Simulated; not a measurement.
PBE against PBEsol: BP, biaxial strain +1.79 %, plane normal [001], relaxed out of plane

Base system: BP in the zinc blende structure (space group F-43m, No. 216; a = 4.548 Å). Axes: x, y, z lie along the cube axes.

(Cell as relaxed with PBE.)

Levels (PAW, earlier PAW set): PBE (420 eV, scalar-relativistic without spin-orbit coupling); PBEsol (420 eV, no spin-orbit coupling).

Each level relaxes its own structure.

```csv
base,PBE,PBEsol
volume per atom,11.76 Å³,11.54 Å³
lattice parameter a,454.8 pm,452.0 pm
band gap,1.25 eV,1.11 eV
```

The change: tensile biaxial strain of 1.79 % in the plane normal to [001], as in epitaxy on a mismatched substrate; the out-of-plane cell vector and the atoms relax.

```csv
quantity,PBE,PBEsol
smallest direct gap,3.10 eV,?
out-of-plane strain,-0.77 %,?
"pressure (mean of the normal stresses, compression positive)",-4.27 GPa,?
"valence-band top at Γ (three highest levels, from the VBM)","0.00, -0.24, -0.24 eV",?
```

Given the PBE results, estimate those of PBEsol.


- smallest direct gap, PBEsol: 3.08 eV
- out-of-plane strain, PBEsol: -0.84 %
- pressure (mean of the normal stresses, compression positive), PBEsol: -4.37 GPa
- valence-band top at Γ (three highest levels, from the VBM), PBEsol: 0.00, -0.25, -0.25 eV

PBE's smallest direct gap lies 0.02 eV above PBEsol's; PBE's out-of-plane strain lies 0.07 % above PBEsol's; PBE's pressure lies 0.10 GPa above PBEsol's. Neither level is exact; PBEsol is the comparison here, not a measurement.

Whether these cells are dynamically stable was not tested.
